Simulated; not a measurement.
## (Ce,Zr)O2: CeZrO4

A 24-atom cell of (Ce,Zr)O2 started in the fluorite structure, site fractions Ce 0.500, Zr 0.500, short-range order -0.17 among the nearest mixed sites of the first mixed sublattice (0 is random, a negative value favours unlike neighbours), space group C2 at the end.

Level of theory: PBE (plane waves to 420 eV, PAW). Spin–orbit coupling is left out; the runs are not spin-polarised; PBE gaps are too small against experiment; cerium has no Hubbard term. Its k-point mesh 4×4×4, Fermi–Dirac width 0.01 eV.

- volume per atom: 12.63 Å³
- O–Zr bonds (within 1.22 times the sum of covalent radii): 2.282 Å on average, from 2.019 to 2.716 (32)
- Ce–O bonds (within 1.22 times the sum of covalent radii): 2.357 Å on average, from 2.257 to 2.501 (32)
- PBE gap over the mesh and listed points off it: 1.67 eV

```xyz
24
Lattice="-0.0001 5.2977 5.2986 5.3684 -0.0162 5.3144 5.3683 5.3137 -0.0158" Properties=species:S:1:pos:R:3 pbc="T T T"
Zr     0.0061     0.0024     0.0087
Zr     2.6748     2.7033     0.0443
Ce     2.6684    -0.0094     2.6613
Zr     5.3768     2.6511     2.6580
Ce    -0.0267     2.6518     2.6575
Ce     2.6683     5.3127     2.6537
Zr     2.6749     2.5997     5.2708
Ce     5.3414     5.3005     5.3068
O      1.5051     1.3927     1.1331
O      3.8593     3.8632     1.1966
O      3.8594     1.4412     4.1172
O      6.8738     3.7782     4.0496
O      1.5052     3.9105     4.1821
O      3.8160     6.7531     4.0964
O      3.8159     3.8482     6.5169
O      6.8736     6.8226     6.5643
O      4.2162     4.0115     3.8294
O      6.5948     6.5751     3.9158
O      6.5948     4.0257     6.6980
O      9.5851     6.4744     6.6701
O      4.2158     6.5901     6.7837
O      6.3776     9.4296     6.7732
O      6.3777     6.4689     9.1393
O      9.5854     9.4248     9.2415
```
